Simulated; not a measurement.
The parent structure is Mg₂Sn (space group Fm-3m, No. 225; a = 6.747 Å; relaxed with 0.1 eV smearing). Axes: x, y, z lie along the cube axes.

Structures relaxed with DFT with PBEsol, PAW potentials and a 420 eV plane-wave cutoff, spin-orbit coupling left out.

Base:

Simulated powder pattern, Cu Kα1, λ = 1.54056 Å (kinematic, ideal powder, no thermal factors, no anomalous dispersion; the 8 strongest lines at most, above 2 %, up to 2θ = 90°):

```json
[
 {"2θ (°)": "22.81", "I/Imax (%)": "100", "hkl": "(111)"},
 {"2θ (°)": "26.40", "I/Imax (%)": "16", "hkl": "(200)"},
 {"2θ (°)": "37.68", "I/Imax (%)": "83", "hkl": "(220)"},
 {"2θ (°)": "44.50", "I/Imax (%)": "50", "hkl": "(311)"},
 {"2θ (°)": "59.69", "I/Imax (%)": "21", "hkl": "(331)"},
 {"2θ (°)": "68.01", "I/Imax (%)": "28", "hkl": "(422)"},
 {"2θ (°)": "72.77", "I/Imax (%)": "15", "hkl": "(511)"},
 {"2θ (°)": "84.97", "I/Imax (%)": "15", "hkl": "(531)"}
]
```

One thing is altered: biaxial strain +4.98 %, plane normal [111], relaxed out of plane (Cartesian); in-plane vectors clamped, the third vector and the atoms free.

### Question
Where do the lines fall after the change?

### Answer

Simulated powder pattern, Cu Kα1, λ = 1.54056 Å (kinematic, ideal powder, no thermal factors, no anomalous dispersion; the 8 strongest lines at most, above 2 %, up to 2θ = 90°):

| 2θ (°) | I/Imax (%) | hkl |
|---|---|---|
| 21.91 | 100 | (1 1 -1) |
| 23.41 | 32 | (111) |
| 25.80 | 22 | (200) |
| 35.83 | 60 | (2 0 -2) |
| 37.76 | 51 | (220) |
| 43.24 | 37 | (3 1 -1) |
| 53.03 | 19 | (400) |
| 65.66 | 19 | (4 2 -2) |

The indices refer to the base's conventional cell; one index is shown for lines that coincide. The space group is now R-3m (No. 166).

Whether these cells are dynamically stable was not tested.
